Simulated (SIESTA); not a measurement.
Worked example: self-consistent single point of NbC (Fm-3m, 2 atoms in the cell) in SIESTA.

Computed with LDA PW92, numerical atomic orbitals DZP, PseudoDojo LDA standard norm-conserving potentials (rewritten from UPF to PSML) (SIESTA).

```
CELL_PARAMETERS angstrom
      0.00000     2.22632     2.22632
      2.22632     0.00000     2.22632
      2.22632     2.22632     0.00000
ATOMIC_POSITIONS crystal
  Nb 0.00000 0.00000 0.00000
  C  0.50000 0.50000 0.50000
```

Reference input (self-consistent single point, DFT, GGA PBE, numerical atomic orbitals DZP, PseudoDojo PBE standard norm-conserving potentials (rewritten from UPF to PSML)): XC.functional = GGA; XC.authors = PBE; potentials = PseudoDojo PBE standard; PAO.BasisSize = DZP; PAO.EnergyShift = 0.01 Ry; MeshCutoff = 350 Ry; kgrid.MonkhorstPack = 10 10 10; OccupationFunction = MP; OccupationMPOrder = 0; ElectronicTemperature = 1160.45 K; MaxSCFIterations = 150; SCF.Mixer.Method = Pulay. This run's input differs from it in these lines:

```diff
@@ -1,2 +1,2 @@
-# files in the folder: Nb.psml C.psml (PseudoDojo PBE standard)
+# files in the folder: Nb.psml C.psml (PseudoDojo LDA standard)
 SystemName  NbC
@@ -22,4 +22,4 @@
 
-XC.functional                GGA
-XC.authors                   PBE
+XC.functional                LDA
+XC.authors                   PW92
 PAO.BasisSize                DZP
```

Output (repeated stretches shortened):

```
        iscf     Eharris(eV)        E_KS(eV)     FreeEng(eV)     dDmax    Ef(eV) dHmax(eV)
   scf:    1    -1824.011349    -1851.391829    -1851.395140  0.570200 -2.920930 11.084429
   scf:    2    -1865.084332    -1859.690251    -1859.691917  0.203580 -3.256680  4.894340
   scf:    3    -1861.102667    -1860.884685    -1860.887560  0.149108 -3.560402  0.821709
   scf:    4    -1860.873667    -1860.906180    -1860.907889  0.067706 -3.778954  0.758972
   scf:    5    -1860.930101    -1860.918755    -1860.920667  0.008099 -3.791182  0.569872
   scf:    6    -1860.942540    -1860.934237    -1860.936865  0.020669 -3.845187  0.093398
   scf:    7    -1860.934444    -1860.934754    -1860.937599  0.004555 -3.847050  0.020289
   scf:    8    -1860.934770    -1860.934820    -1860.937586  0.001635 -3.847156  0.022257
   scf:    9    -1860.934784    -1860.934820    -1860.937632  0.000971 -3.847589  0.000908
   scf:   10    -1860.934824    -1860.934822    -1860.937632  0.000042 -3.847569  0.000092
SCF Convergence by DM+H criterion
max |DM_out - DM_in|         :     0.0000420298
max |H_out - H_in|      (eV) :     0.0000924058
SCF cycle converged after 10 iterations

Using DM_out to compute the final energy and forces

siesta: E_KS(eV) =            -1860.9348

siesta: E_KS - E_eggbox =     -1860.9348

siesta: Atomic forces (eV/Ang):
     1   -0.000000   -0.000000   -0.000000
     2   -0.000000    0.000000    0.000000
   Tot   -0.000000   -0.000000    0.000000
   Max    0.000000
   Res    0.000000    sqrt( Sum f_i^2 / 3N )
   Max    0.000000    constrained

Stress tensor Voigt[x,y,z,yz,xz,xy] (kbar):       31.16       31.16       31.16       -0.00       -0.00       -0.00
(Free)E + p*V (eV/cell)    -1861.3668
Target enthalpy (eV/cell)    -1860.9376

siesta: Program's energy decomposition (eV):
siesta: FreeEng =     -1860.937632

   [... lines left out ...]
siesta:     0.019447   -0.000000   -0.000000
siesta:    -0.000000    0.019447   -0.000000
siesta:    -0.000000   -0.000000    0.019447

siesta: Cell volume =         22.069513 Ang**3

siesta: Pressure (static):
siesta:                Solid            Molecule  Units
siesta:          -0.00021181         -0.00021181  Ry/Bohr**3
siesta:          -0.01944736         -0.01944736  eV/Ang**3
siesta:         -31.15811184        -31.15811184  kBar
```

The run converged in 10 iterations. Against the reference run the pressure goes from 8.80 to -3.12 GPa.

The starting cell comes from a database of computed structures (which also holds hypothetical and non-ambient phases and stackings), without a prior relaxation at this level. Its lattice was rescaled by a random factor within 2.5 % of one. Spin polarisation is off. Values carry the incompleteness of an atom-centred basis. With a pressure of about -3 GPa the cell is away from its equilibrium volume at this level.

Cost on one core of a shared machine: roughly 40 s.
